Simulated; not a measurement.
The structure below was relaxed with PBEsol/PAW, no SOC.

Space group F-43m (No. 216); a = b = c = 6.228 Å, α = β = γ = 90.00°

```json
[
 {"atom": "S", "site": "4c", "symmetry": "-43m", "x": "0.2500", "y": "0.2500", "z": "0.2500"},
 {"atom": "Ca", "site": "4a", "symmetry": "-43m", "x": "0.0000", "y": "0.0000", "z": "0.0000"}
]
```

Problem. Write out a cell with all atoms.

Solution. 
```xyz
8
Lattice="6.2284 0.0000 0.0000 0.0000 6.2284 0.0000 0.0000 0.0000 6.2284" Properties=species:S:1:pos:R:3 pbc="T T T"
S      1.5571     1.5571     1.5571
Ca     0.0000     0.0000     0.0000
S      1.5571     4.6713     4.6713
Ca     0.0000     3.1142     3.1142
S      4.6713     1.5571     4.6713
Ca     3.1142     0.0000     3.1142
S      4.6713     4.6713     1.5571
Ca     3.1142     3.1142     0.0000
```
This is the conventional cell.

No phonon test of stability was made. The cell was made from BeS by this change: Be → Ca; the result is a hypothetical phase, not in the database extracts checked.
